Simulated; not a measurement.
## Unnamed-code run on NbH (Cmme, 4 atoms in the cell): self-consistent single point

Computed with LDA (PW92), PAW files made with PBE (plane waves; the unnamed code).

The input file:

Unnamed-code input:
```yaml
# NbH
crystal:
  lattice:
    - [1.854223, -2.404687, 0.000000]
    - [1.854223, 2.404687, 0.000000]
    - [0.000000, 0.000000, 4.827290]
  atoms:
    - { symbol: Nb, position: [0.750000, 0.250000, 0.268840] }
    - { symbol: Nb, position: [0.250000, 0.750000, 0.731160] }
    - { symbol: H, position: [0.250000, 0.250000, 0.000000] }
    - { symbol: H, position: [0.750000, 0.750000, 0.000000] }
kpoints:
  mp_grid: { grid: [11, 11, 7] }
hamiltonian:
  xc: lda
  pseudopotentials: { paw: { folder: ./paw }, kind: paw }
scf:
  occupations: { method: gaussian, width: 0.136 }
output:
  forces: true
  eigenvalues: true
  stress: true
```

Log, with long lists cut:

```
WARN basis.ecutwfc = 420 eV, the default
WARN dft: RAYON_NUM_THREADS=1 ignored (pool sized by the plan → 1); use --threads N
Pseudopotentials: kind: paw
Pseudopotential: Nb, paw, valence charge 13
Pseudopotential: H, paw, valence charge 1
Crystal: 4 atoms, lattice volume = 43.048 Å³
Basis set: ecut = 420 eV, 815 PW (Γ)
Bands: 18, of which v1, the nominal top of the filled ones, is band 14 counted from 1 (13 counted from 0)
Symmetry: 8 space group operations
Space group: Cmme (ITA 67), of the structure as read, at distance tolerance 3.5e-5 Å
k-points: 144 of 847
PAW frozen core: Nb, regenerated for the run's functional, and the local potential with it
Initial density: superposition of atomic densities (chi_scale 0.1, normalization cell, long waves kept (reshape's long-wave potential 0.04 eV rms))
Initial wavefunctions: pseudopotential atomic-orbital guess
Eigensolver: davidson
Functional: x = slater, c = lda
SCF iter   1: F=—  HF=-8919.357107 eV  |F-HF|=—  |Δ(HF+E_count)|=         —  Δρ=1.02e-1  dr2=5.17e0  ethr=3.10e-3  ⟨swp⟩=5.0  Hψ=10568  notcnv=0
all-band conjugate gradients solve this SCF's bands
preconditioner: auto → Kerker (q_TF=auto, 2.540 Å⁻¹)
SCF iter   2: F=—  HF=-8917.825828 eV  |F-HF|=—  |Δ(HF+E_count)|=    1.53e0  Δρ=5.40e-2  dr2=1.42e0  ethr=3.10e-3  ⟨swp⟩=2.2  Hψ=5688  notcnv=0  defer=4
SCF iter   3: F=—  HF=-8917.285751 eV  |F-HF|=—  |Δ(HF+E_count)|=   5.40e-1  Δρ=7.46e-3  dr2=2.04e-2  ethr=3.10e-3  ⟨swp⟩=3.0  Hψ=5132  notcnv=0  defer=4
SCF iter   4: F=—  HF=-8917.283246 eV  |F-HF|=—  |Δ(HF+E_count)|=   2.51e-3  Δρ=1.19e-3  dr2=1.09e-3  ethr=7.30e-5  ⟨swp⟩=2.2  Hψ=5303  notcnv=0  defer=4
SCF iter   5: F=—  HF=-8917.282972 eV  |F-HF|=—  |Δ(HF+E_count)|=   2.74e-4  Δρ=3.05e-4  dr2=6.18e-5  ethr=3.88e-6  ⟨swp⟩=2.7  Hψ=4148  notcnv=0  defer=4
SCF iter   6: F=—  HF=-8917.282951 eV  |F-HF|=—  |Δ(HF+E_count)|=   2.07e-5  Δρ=4.28e-5  dr2=7.04e-7  ethr=2.21e-7  ⟨swp⟩=2.0  Hψ=3471  notcnv=0  defer=4
SCF iter   7: F=-8917.282951 eV  HF=-8917.282951 eV  |F-HF|=5.10e-9  |Δ(HF+E_count)|=   8.40e-8  Δρ=7.23e-6  dr2=1.62e-8  ethr=3.57e-10  ⟨swp⟩=5.6  Hψ=11539  notcnv=0
SCF 1 converged in 7 iterations: F = -8917.282951 eV  dr2 = 1.62e-8
SCF converged after 7 iterations
Free energy (F): -8917.282951 eV
Harris-Foulkes:  -8917.282951 eV  (|F-HF|=5.10e-9)
Internal energy: -8917.273936 eV  (E = F + TS)
E sigma→0 (E₀):  -8917.278444 eV
Entropy (-TS):   -0.009015 eV (-2.254 meV/atom)
Fermi energy:    15.531785 eV
--- Per-component energies (eV) ---
  E_band       = -198.169742
  E_kinetic    = 770.379632
  E_local      = -1445.184221  (includes V_loc(G=0)·N_el)
  E_nonlocal   = 197.704533
  E_hartree    = 472.120205
  E_xc         = -346.664192
  E_vxc        = -423.225194  (∫ρ·V_xc dr)
  E_paw        = -5947.772311  (= ΣΔE_a)
  E_vpaw       = -242.081755  (= ΣTr[D̂ρ^β])
  E_aug_tail   = -0.001905  (compensation charges beyond the density's cutoff)
  E_ewald      = -2618.707065
  E_core_change = 0.851387  (= ΣΔE_core)
  E_smearing   = -0.009015  (= −TS)
  E_closure    = -0.000000  (closes the sum)
  Σ components = -8917.282951   (vs F -8917.282951, Δ=0.00e0)
--- Forces (eV/Å), atoms counted from 1 ---
  atom   1  Nb     0.00000000     0.00000000    -0.04944801
  atom   2  Nb     0.00000000     0.00000000     0.04944801
  atom   3  H      0.00000000     0.00000000     0.00000000
  atom   4  H      0.00000000     0.00000000     0.00000000
  max |Σ_I F_I| component: 0.00e0 eV/Å
--- Stress (GPa, compression-positive) ---
      -12.095382       0.000000       0.000000
        0.000000     -12.104436       0.000000
        0.000000       0.000000     -12.563397
  P = ⅓ Tr σ = -12.2544 GPa (-122.544 kbar)
  The stress holds the Pulay correction. Without it, at fixed plane waves, as pw.x and ABINIT print it: P = -12.3177 GPa
--- Band table (eV; the first three rows and the last of 144) ---
  k-point 0: bands = ["-39.5019", "-39.3538", "-16.0424", "-15.4595", "-15.2048", "-15.1719", "-15.1518", "-15.1289", "5.9012", "11.0039", "11.5233", "14.0232", "14.6972", "14.7741", "15.8906", "16.5064", "18.0793", "18.0813"]
  k-point 1: bands = ["-39.4960", "-39.3599", "-16.0034", "-15.4471", "-15.2162", "-15.2024", "-15.1542", "-15.1421", "6.0150", "11.0765", "11.4966", "13.8112", "14.5180", "14.8648", "15.8910", "16.5432", "17.8862", "17.9387"]
  k-point 2: bands = ["-39.4803", "-39.3760", "-15.8942", "-15.4141", "-15.3373", "-15.1958", "-15.1769", "-15.1607", "6.2973", "11.2680", "11.3289", "13.5136", "13.9803", "15.3566", "15.8316", "16.6567", "17.5949", "17.6123"]
  k-point 143: bands = ["-39.3463", "-39.2989", "-15.8753", "-15.7796", "-15.7174", "-15.5622", "-15.5454", "-15.3748", "8.0449", "11.2709", "12.5067", "12.5389", "13.4979", "14.8707", "15.8067", "16.5795", "19.3005", "19.5718"]
```

The run converged in 7 iterations.

The starting cell comes from a database of computed structures (which also holds hypothetical and non-ambient phases and stackings), without a prior relaxation at this level. Its lattice was rescaled by a random factor within 2.5 % of one. Spin polarisation is off. With a pressure of about -12 GPa the cell is away from its equilibrium volume at this level. The unnamed code's pressure includes its estimate of the finite-basis (Pulay) stress.
